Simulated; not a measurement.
Start of a relaxation of (PbTiO3)1/(NaNbO3)3 cubic perovskite (001) superlattice on PbTiO3 (PbTiO3 and NaNbO3 held in this type, which need not be the stable form; untilted, as the cell's symmetry holds it, where a distortion can lie lower):

```
CELL_PARAMETERS angstrom
      3.96653     0.00000     0.00000
      0.00000     3.96653     0.00000
      0.00000     0.00000    16.06992
ATOMIC_POSITIONS crystal
  Pb 0.00000 0.00000 0.00000
  O  0.50000 0.50000 0.00000
  Ti 0.50000 0.50000 0.12341
  O  0.50000 0.00000 0.12341
  O  0.00000 0.50000 0.12341
  Na 0.00000 0.00000 0.24789
  O  0.50000 0.50000 0.24789
  Nb 0.50000 0.50000 0.37341
  O  0.50000 0.00000 0.37341
  O  0.00000 0.50000 0.37341
  Na 0.00000 0.00000 0.49894
  O  0.50000 0.50000 0.49894
  Nb 0.50000 0.50000 0.62447
  O  0.50000 0.00000 0.62447
  O  0.00000 0.50000 0.62447
  Na 0.00000 0.00000 0.75000
  O  0.50000 0.50000 0.75000
  Nb 0.50000 0.50000 0.87553
  O  0.50000 0.00000 0.87553
  O  0.00000 0.50000 0.87553
```

Calculation: PBE (plane waves to 420 eV, PAW). No spin–orbit coupling; the runs are not spin-polarised. Its k-point mesh 9×9×3, Fermi–Dirac width 0.05 eV.

Held fixed: cell quantities a, b, angles; free forces relaxed under 0.02 eV/Å.

Question: What does it relax into, and how much energy is released?

Answer: The energy falls by 0.905 eV, and the end has space group P4mm, which the start had and the run cannot lower.

```
CELL_PARAMETERS angstrom
      3.96653     0.00000     0.00000
      0.00000     3.96653     0.00000
      0.00000     0.00000    16.62946
ATOMIC_POSITIONS crystal
  Pb 0.00000 0.00000 0.02637
  O  0.50000 0.50000 0.98584
  Ti 0.50000 0.50000 0.14212
  O  0.50000 0.00000 0.11922
  O  0.00000 0.50000 0.11922
  Na 0.00000 0.00000 0.26979
  O  0.50000 0.50000 0.24639
  Nb 0.50000 0.50000 0.38196
  O  0.50000 0.00000 0.36795
  O  0.00000 0.50000 0.36795
  Na 0.00000 0.00000 0.51556
  O  0.50000 0.50000 0.49252
  Nb 0.50000 0.50000 0.62802
  O  0.50000 0.00000 0.61385
  O  0.00000 0.50000 0.61385
  Na 0.00000 0.00000 0.76168
  O  0.50000 0.50000 0.73859
  Nb 0.50000 0.50000 0.87426
  O  0.50000 0.00000 0.85950
  O  0.00000 0.50000 0.85950
```
